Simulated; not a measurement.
We look at the energy of one form of HgTe over another. The value is E(A) − E(B), in meV per atom.

A: HgTe (P3₂21), 6 atoms in the cell; this is a cell whose start was taken from, or built on, an entry of a structure database, and that this text hasn't matched to a measured one, k-point mesh 12×12×4 on the run's own vectors.
```
HgTe
1.0
    4.52129     0.00000     0.00000
   -2.26064     3.91555     0.00000
    0.00000     0.00000    10.25360
Hg Te
3 3
Direct
  0.65160   0.65160   0.00000
  0.34840   0.00000   0.66667
  0.00000   0.34840   0.33333
  0.54400   0.54400   0.50000
  0.45600   0.00000   0.16667
  0.00000   0.45600   0.83333
```

B: HgTe (zinc blende, F-43m), 2 atoms in the cell, k-point mesh 10×10×10 on the run's own vectors.
```yaml
crystal:
  lattice:
    - [0.00000, 3.27306, 3.27306]
    - [3.27306, 0.00000, 3.27306]
    - [3.27306, 3.27306, 0.00000]
  atoms:
    - { symbol: Hg, position: [0.00000, 0.00000, 0.00000] }
    - { symbol: Te, position: [0.25000, 0.25000, 0.25000] }
```

Plane-wave PAW calculations with the program, its default PAW set, cutoff 420 eV, 500 eV for r2SCAN. The structures are at rest with PBE+D3(BJ); other levels are single points on them. Neutral cells; Fermi-Dirac smearing of at most 0.05 eV in the solids, energies taken to zero width. The lattices are those relaxed with PBE+D3(BJ), so at other levels the solids can be strained, which adds to the spread. A dispersion term (D3(BJ), or D4 for r2SCAN) was computed beside these levels and is taken off wherever the name lacks it. Static lattices, no vibrational contributions. Cells are local rest points, mostly with their start's symmetry. Spin-orbit coupling is left out.

Question: Give the value at the level PBE.

Answer: 67 meV/atom for A less B, so HgTe (zinc blende, F-43m) (B) lies lower.

Question: How does the value move with the functional?

Answer: 
```tsv
Method	value (meV/atom)	less PBE
PBE+D3(BJ)	-1	-68
r2SCAN+D4	28	-39
```

The levels shown span 68 meV/atom, from PBE+D3(BJ) (-1) to PBE (67).
